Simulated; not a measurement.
# Effect of tensor shear ε_xy = +0.57 % on HfC

Consider HfC in the rock salt structure (space group Fm-3m, No. 225; a = 4.651 Å; relaxed with 0.1 eV smearing). Axes: x, y, z lie along the cube axes.

Now apply this change: a pure shear with ε_xy = ε_yx = 0.0057, atoms relaxed at fixed cell.

Calculations: PBE (PAW, scalar-relativistic without spin-orbit coupling). Settings: 21×21×21 k-points, 0.1 eV Fermi–Dirac smearing.

```csv
quantity,base,changed,shift
volume per atom,12.58 Å³,12.58 Å³,0.00 Å³
space group,Fm-3m (No. 225),Immm (No. 71),–
shortest interatomic distance,2.326 Å,2.326 Å,0.000 Å
energy relative to the base (free energy F),0 meV/atom,+0.9 meV/atom,+0.9 meV/atom
band gap,zero,zero,–
"stress (xx, yy, zz, yz, xz, xy; compression positive)",–,"(0.0, 0.0, 0.0, 0.0, 0.0, -2.0) GPa",–
```

Final structure:

```xyz
2
Lattice="0.0133 2.3257 2.3257 2.3257 0.0133 2.3257 2.3389 2.3389 0.0000" Properties=species:S:1:pos:R:3 pbc="T T T"
Hf     0.0000     0.0000     0.0000
C      2.3389     2.3389     2.3257
```

Cost of the whole job for the changed cell (relaxation, final SCF and bands): about 30 core-seconds (a rough figure).

The cells carry an imposed strain or load. Stability against distortions was not tested. All final runs are without spin polarisation.
